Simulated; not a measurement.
The parent structure is HfO$_{2}$ (space group P4_2/nmc, No. 137; a = 3.605 Å, c = 5.265 Å). Axes: x, y, z lie along a, b, c of the conventional cell.

Structures relaxed with PBE (PAW, scalar-relativistic without spin-orbit coupling), earlier PAW set.

Base:

Simulated powder pattern, Cu Kα1, λ = 1.54056 Å (kinematic, ideal powder, no thermal factors, no anomalous dispersion; the 8 strongest lines at most, above 2 %, up to 2θ = 90°):

```json
[
 {"2θ (°)": "30.02", "I/Imax (%)": "100", "hkl": "(101)"},
 {"2θ (°)": "34.03", "I/Imax (%)": "13", "hkl": "(002)"},
 {"2θ (°)": "35.18", "I/Imax (%)": "22", "hkl": "(110)"},
 {"2θ (°)": "49.75", "I/Imax (%)": "32", "hkl": "(112)"},
 {"2θ (°)": "50.60", "I/Imax (%)": "16", "hkl": "(200)"},
 {"2θ (°)": "58.44", "I/Imax (%)": "16", "hkl": "(103)"},
 {"2θ (°)": "59.96", "I/Imax (%)": "30", "hkl": "(211)"},
 {"2θ (°)": "80.90", "I/Imax (%)": "13", "hkl": "(213)"}
]
```

After one change:

Simulated powder pattern, Cu Kα1, λ = 1.54056 Å (kinematic, ideal powder, no thermal factors, no anomalous dispersion; the 8 strongest lines at most, above 2 %, up to 2θ = 90°):

```json
[
 {"2θ (°)": "28.98", "I/Imax (%)": "100"},
 {"2θ (°)": "30.02", "I/Imax (%)": "92"},
 {"2θ (°)": "34.03", "I/Imax (%)": "25"},
 {"2θ (°)": "34.29", "I/Imax (%)": "43"},
 {"2θ (°)": "47.91", "I/Imax (%)": "18"},
 {"2θ (°)": "49.08", "I/Imax (%)": "60"},
 {"2θ (°)": "57.58", "I/Imax (%)": "31"},
 {"2θ (°)": "59.37", "I/Imax (%)": "28"}
]
```

Question: Which change produced these results?
A. biaxial strain −1.23 %, plane normal [001], relaxed out of plane
B. biaxial strain −0.14 %, plane normal [001], relaxed out of plane
C. uniaxial strain ε_xx = +5.25 %
D. uniaxial strain ε_xx = +2.79 %

Answer: C, uniaxial strain ε_xx = +5.25 %. Its volume per atom is 12.00 Å³ against 11.40 Å³, and its space group is Pmmn (No. 59).

Whether these cells are dynamically stable was not tested. This is not the structure that HfO2 has at room temperature and ambient pressure.
